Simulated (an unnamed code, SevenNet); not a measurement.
Be5Au (F-43m, No. 216): enthalpy of formation by level of theory

No measured value is used here.

| level (code) | value (eV/atom) |
|---|---|
| SevenNet-0 | -0.088 |
| LDA (unnamed code) | … |
| PBE (unnamed code) | -0.089 |
| revPBE (unnamed code) | -0.085 |
| RPBE (unnamed code) | -0.082 |
| PBE-D4 (unnamed code) | -0.084 |
| PBEsol-D3(BJ) (unnamed code) | … |
| r²SCAN (unnamed code) | -0.090 |
| HSE06 (unnamed code) | … |

### Question
Some entries are withheld; supply them.

### Answer

- LDA (unnamed code), value (eV/atom): -0.124
- PBEsol-D3(BJ) (unnamed code), value (eV/atom): -0.118
- HSE06 (unnamed code), value (eV/atom): -0.097

Density-functional levels without +SOC have no spin–orbit coupling, which shifts binding energies of heavy elements. PBE-D4: a distance lies near a switch of the dispersion term, which can move the cell. Each level is taken at its own relaxed cell. Cutoffs and k meshes differ between the levels. The unnamed code's density-functional and Hartree–Fock values are scalar-relativistic unless marked +SOC, with PAW data made under PBE.

Machine-learned potentials (SevenNet-0) are trained on DFT data: a solid inside that data is no test of them.
